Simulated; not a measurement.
Li on the 1x1 (10-10) surface of wurtzite AlN (cut with top plane Al + N), one in a 2x1 cell, started at the site 'top Al #2'

Host crystal: wurtzite AlN, with a band gap (PBE, scalar-relativistic without spin-orbit coupling).

Method: PBE (plane waves to 420 eV, PAW).

Model: 33-atom slab, 8.9 Å thick at the start under the adsorbate (thin: gaps and levels are the slab's own), 3x4x1 mesh, Fermi-Dirac 0.01 eV, dipole correction, 16 atoms held, the rest relaxed; held to the start's symmetry, so lower structures may exist; spin-polarised, ending with about 1.0 μB a cell; orders that need a larger cell were not tried, no spin-orbit, no U, no dispersion correction. At the end it is bonded to Al + 2 N. In PBE it is, or lies within 0.03 eV of, the lowest of the starts that converged.

The adsorption energy against an atom of bcc Li comes out as -0.50 eV and the change of the step from the bottom to the top vacuum level, against the clean slab comes out as -0.79 eV. The energy released by relaxation comes out as 0.60 eV and the height of the binding atom over the mean of the host atoms within 0.3 Å of the top one is 1.514 Å. The magnetic moment of the cell comes out as 1.00 μB. The nearest host atoms of the binding atom is N at 2.09 Å, N at 2.09 Å, Al at 2.47 Å, the largest move of a host atom comes out as 0.17 Å and the cost is about 12 core-minutes (a rough figure).

A negative adsorption energy means that the adsorbate is more stable on the surface than in its reference.
